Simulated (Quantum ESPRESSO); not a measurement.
Output of a Quantum ESPRESSO run (abridged):

```
     Message from routine setup:
     using ibrav=0 with symmetry is DISCOURAGED, use correct ibrav instead
     G-vector sticks info
     --------------------
     sticks:   dense  smooth     PW     G-vecs:    dense   smooth      PW
     Sum        2405    1919    567                48871    34933    5585

     bravais-lattice index     =            0
     lattice parameter (alat)  =      13.0237  a.u.
     unit-cell volume          =    1021.1660 (a.u.)^3
     number of atoms/cell      =            4
     number of atomic types    =            2
     number of electrons       =        38.00
     number of Kohn-Sham states=           23
     kinetic-energy cutoff     =      40.0000  Ry
     charge density cutoff     =     200.0000  Ry
     scf convergence threshold =      1.0E-11
     mixing beta               =       0.7000
     number of iterations used =            8  plain     mixing
     Exchange-correlation= SLA  PZ   NOGX NOGC
                           (   1   1   0   0   0   0   0)

     crystal axes: (cart. coord. in units of alat)
               a(1) = (  -0.367857   0.367857   0.854027 )
               a(2) = (   0.367857  -0.367857   0.854027 )
               a(3) = (   0.367857   0.367857  -0.854027 )

     reciprocal axes: (cart. coord. in units 2 pi/alat)
               b(1) = (  0.000000  1.359224  0.585461 )
               b(2) = (  1.359224  0.000000  0.585461 )
               b(3) = (  1.359224  1.359224  0.000000 )

     ./hg_lda_v1.uspp.F.UPF
     Pseudo is Ultrasoft + core correction, Zval = 12.0
     Using radial grid of  985 points,  6 beta functions with:
     Q(r) pseudized with  8 coefficients,  rinner =    2.000   2.000   2.000
                                                       2.000   2.000

     ./i_lda_v1.uspp.F.UPF
     Pseudo is Ultrasoft + core correction, Zval =  7.0
     Using radial grid of  893 points,  6 beta functions with:
     Q(r) pseudized with  8 coefficients,  rinner =    1.500   1.500   1.500
                                                       1.500   1.500

     atomic species   valence    mass     pseudopotential
     Hg               12.00   200.59200     Hg( 1.00)
     I                 7.00   126.90450     I ( 1.00)

     16 Sym. Ops., with inversion, found

   Cartesian axes

     site n.     atom                  positions (alat units)
         1        Hg     tau(   1) = (   0.0000000   0.0000000   1.5175040  )
         2        Hg     tau(   2) = (   0.0000000   0.0000000   0.1905506  )
         3        I      tau(   3) = (   0.0000000   0.0000000   1.1177850  )
         4        I      tau(   4) = (   0.0000000   0.0000000   0.5902695  )

     number of k points=    18  Fermi-Dirac smearing, width (Ry)=  0.0015
                       cart. coord. in units 2pi/alat
        k(    1) = (   0.0000000   0.0000000   0.0000000), wk =   0.0160000
        k(    2) = (   0.2718448   0.2718448   0.0000000), wk =   0.0640000
        k(    3) = (   0.5436896   0.5436896   0.0000000), wk =   0.0640000
   [... 15 lines left out ...]

     Dense  grid:    48871 G-vectors     FFT dimensions: (  60,  60,  60)

     Smooth grid:    34933 G-vectors     FFT dimensions: (  54,  54,  54)

     Initial potential from superposition of free atoms

     starting charge      37.9997, renormalised to      38.0000

     Self-consistent Calculation

     iteration #  1     ecut=    40.00 Ry     beta= 0.70
     Davidson diagonalization with overlap
     ethr =  1.00E-02,  avg # of iterations =  3.1

     Threshold (ethr) on eigenvalues was too large:
     Diagonalizing with lowered threshold

     Davidson diagonalization with overlap
     ethr =  2.74E-04,  avg # of iterations =  3.4

     total energy              =    -344.41542510 Ry
     estimated scf accuracy    <       0.10736226 Ry

     iteration #  2     ecut=    40.00 Ry     beta= 0.70
     Davidson diagonalization with overlap
     ethr =  2.83E-04,  avg # of iterations =  3.1

     total energy              =    -344.44151862 Ry
     estimated scf accuracy    <       0.10432557 Ry

     iteration #  3     ecut=    40.00 Ry     beta= 0.70
     Davidson diagonalization with overlap
     ethr =  2.75E-04,  avg # of iterations =  2.4

     total energy              =    -344.46394945 Ry
     estimated scf accuracy    <       0.00052138 Ry

   [... 6 blocks of this kind left out ...]

     iteration # 10     ecut=    40.00 Ry     beta= 0.70
     Davidson diagonalization with overlap
     ethr =  1.60E-13,  avg # of iterations =  8.1

     total energy              =    -344.46425201 Ry
     estimated scf accuracy    <          1.2E-11 Ry

     iteration # 11     ecut=    40.00 Ry     beta= 0.70
     Davidson diagonalization with overlap
     ethr =  1.00E-13,  avg # of iterations =  2.0

     End of self-consistent calculation

          k = 0.0000 0.0000 0.0000 (  4359 PWs)   bands (ev):

    -8.4092  -7.6838  -3.4006  -2.4114  -2.4114  -1.8028  -1.7927  -1.6366
    -1.6025  -1.5666  -1.5666  -1.2735   0.4014   0.8437   0.9707   2.3231
     2.3231   2.8683   2.8683   6.6176   8.2997   8.2997   9.9304

          k = 0.2718 0.2718 0.0000 (  4372 PWs)   bands (ev):

    -8.3067  -7.7341  -3.3952  -2.4486  -2.4150  -1.8337  -1.7738  -1.6613
    -1.6393  -1.5645  -1.4936  -1.3319  -0.0540   0.6552   1.2277   2.0783
     2.7156   3.1658   3.1992   6.6553   7.2212   7.8589   9.5681

   [... 16 blocks of this kind left out ...]

     the Fermi energy is     4.4262 ev

!    total energy              =    -344.46425201 Ry
     estimated scf accuracy    <          1.3E-13 Ry
     smearing contrib. (-TS)   =       0.00000000 Ry
     internal energy E=F+TS    =    -344.46425201 Ry

     The total energy is F=E-TS. E is the sum of the following terms:
     one-electron contribution =     -72.71428809 Ry
     hartree contribution      =      61.71096685 Ry
     xc contribution           =    -171.95578914 Ry
     ewald contribution        =    -161.50514162 Ry

     convergence has been achieved in  11 iterations

     Forces acting on atoms (cartesian axes, Ry/au):

     atom    1 type  1   force =    -0.00000000    0.00000000   -0.00146398
     atom    2 type  1   force =     0.00000000    0.00000000    0.00146398
     atom    3 type  2   force =    -0.00000000   -0.00000000    0.00602306
     atom    4 type  2   force =     0.00000000   -0.00000000   -0.00602306

     Total force =     0.008766     Total SCF correction =     0.000001

          total   stress  (Ry/bohr**3)                   (kbar)     P=      -27.45
  -0.00014449  -0.00000000  -0.00000000          -21.26       -0.00       -0.00
   0.00000000  -0.00014449  -0.00000000            0.00      -21.26       -0.00
  -0.00000000  -0.00000000  -0.00027087           -0.00       -0.00      -39.85

   JOB DONE.
```

Reconstruct the input of this run.

Other spellings and defaults could give the same log, and not every line can be read from it. The input that was run (DFT, LDA (PZ), plane waves, GBRV 1.5 ultrasoft (LDA) pseudopotentials):

```fortran
&control
 calculation = 'scf'
 prefix = 'pwscf'
 outdir = './tmp'
 pseudo_dir = './'
 tprnfor = .true.
 tstress = .true.
/
&system
 ibrav = 0
 nat = 4
 ntyp = 2
 ecutwfc = 40
 ecutrho = 200
 occupations = 'smearing'
 smearing = 'fd'
 degauss = 0.00147
/
&electrons
 conv_thr = 1.0e-11
/
ATOMIC_SPECIES
Hg   200.5920  hg_lda_v1.uspp.F.UPF
I    126.9045  i_lda_v1.uspp.F.UPF
CELL_PARAMETERS bohr
  -4.79087147     4.79087147    11.12262561
   4.79087147    -4.79087147    11.12262561
   4.79087147     4.79087147   -11.12262561
ATOMIC_POSITIONS crystal
Hg    0.88844000    0.88844000    0.00000000
Hg    0.11156000    0.11156000    0.00000000
I     0.65442000    0.65442000    0.00000000
I     0.34558000    0.34558000    0.00000000
K_POINTS automatic
5 5 5  0 0 0
```

The starting cell comes from a database of computed structures (which also holds hypothetical and non-ambient phases and stackings), without a prior relaxation at this level.
